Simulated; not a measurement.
A calculation on Zr2Si (I4/mcm, No. 140, 6 atoms in the cell; start mp-1278) returned lattice constant a 6.629 Å, lattice parameter c 5.300 Å, cohesive energy 6.17 eV/atom.

### Question
Which level of theory produced these numbers?
A) r²SCAN+rVV10
B) LDA
C) PBEsol
D) r²SCAN

### Answer
D, r²SCAN

The others give: r²SCAN+rVV10 6.613 Å, 5.288 Å, 6.43 eV/atom; PBEsol 6.554 Å, 5.268 Å, 7.02 eV/atom; LDA 6.499 Å, 5.239 Å, 7.54 eV/atom. Cohesive energies are taken against free atoms, and the Zr atom's state differs between levels: 4 μB under PBEsol, but 2 μB under r²SCAN+rVV10, as in the real atom's triplet ground state.

Unless a cell is named, each level is at its own relaxed cell (LDA 18.44, PBEsol 18.85, r²SCAN 19.40, r²SCAN+rVV10 19.27 Å³/atom).

Caveats: the relaxation could not lower the start's symmetry, so the cell can be a saddle point above a distorted one (r²SCAN+rVV10, PBEsol, LDA, r²SCAN). The program's density-functional and Hartree–Fock values are scalar-relativistic unless marked +SOC, with PAW data made under PBE.

A start named mp-… is a Materials Project structure, which need not be a measured phase.
